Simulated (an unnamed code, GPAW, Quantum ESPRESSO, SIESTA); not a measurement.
# Ga₂HgTe₄ (I-4, 7 atoms in the cell) computed with different codes at matched settings

Self-consistent single point.

```
Ga2HgTe4
1.0
   -3.10161     3.10161     5.95895
    3.10161    -3.10161     5.95895
    3.10161     3.10161    -5.95895
Ga Hg Te
2 1 4
Cartesian
  0.00000   0.00000   5.95895
  3.10161   0.00000   2.97948
  0.00000   0.00000   0.00000
 -1.39740   1.52444   4.31655
  1.52444   1.39740   7.60136
  4.49901   1.57717  -1.64241
  1.57717   1.70421   1.64241
```

Shared settings, as the unnamed code writes them: kpoints.mp_grid.grid = 2 2 2; scf.occupations.method = fermi_dirac; scf.occupations.width = 0.01 eV. Potentials and cutoffs stand in the table.

```tsv
code	model	pressure (GPa)	largest force (eV/Å)	gap on the mesh (eV)	cutoff
Quantum ESPRESSO	PBEsol, GBRV 1.5 ultrasoft (PBESOL) pseudopotentials	-0.72	0.087	0.658	50 Ry
unnamed code	PBEsol, PAW files made with PBE	-0.84	0.082	0.674	default
SIESTA	GGA PBEsol, numerical atomic orbitals DZP, PseudoDojo PBEsol standard norm-conserving potentials (rewritten from UPF to PSML)	-0.09	0.352	0.730	grid 350 Ry
GPAW	PBEsol, GPAW PAW datasets PBEsol (made by gpaw-setup)	-0.83	0.084	0.710	600 eV
```

Gaps are read on the mesh.

On the unnamed code's run: spin-orbit coupling is off.

The spread over the programs that give each value: pressure within 0.75 GPa; largest force within 0.270 eV/Å; gap on the mesh within 0.072 eV.

SIESTA uses small atom-centred bases, whose incompleteness enters pressures, forces and empty levels differently from a plane-wave cutoff. The unnamed code's pressure is given at a fixed set of plane waves, as the other plane-wave codes print theirs; with its correction for the finite basis it is -0.81 GPa. In the force vectors, SIESTA (by 0.309) lies more than 0.08 eV/Å from the median of the plane-wave programs.

On the base mesh (3 3 3) the same programs gave: the unnamed code pressure -0.99 GPa, gap on the mesh 0.681 eV; Quantum ESPRESSO pressure -0.88 GPa, gap on the mesh 0.666 eV; GPAW pressure -0.98 GPa, gap on the mesh 0.718 eV; SIESTA pressure -0.25 GPa, gap on the mesh 0.741 eV.

The starting cell comes from a database of computed structures (which also holds hypothetical and non-ambient phases and stackings), without a prior relaxation at this level.

Left out of this page: CP2K (on another mesh).

Keys are those of the unnamed code.
